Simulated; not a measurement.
Data:

```
CELL_PARAMETERS angstrom
      0.10685     3.29773     3.26292
      3.29773     0.10685     3.26292
      3.40458     3.40458     0.00000
ATOMIC_POSITIONS crystal
  Te 0.00000 0.00000 0.00000
  Pb 0.50000 0.50000 0.50000
```

Level of theory: r2SCAN with spin-orbit coupling, rigid bands (plane waves, PAW). Condition of this run: uniaxial stress along [110] of -2 GPa (compression positive) (the target of the relaxation). Cell: cell and atoms relaxed with r2SCAN, then loaded as said.

Question: Is this a good metal at this level?

Answer: No. No gap is resolved, and few carriers conduct, as in a semimetal or a zero-gap semiconductor. N(E_F) = 0.0108 states/eV a cell at 300 K and the Drude plasma energy along x is 0.34 eV, far under that of a simple or noble metal. Unloaded PbTe is in experiment a narrow-gap semiconductor.
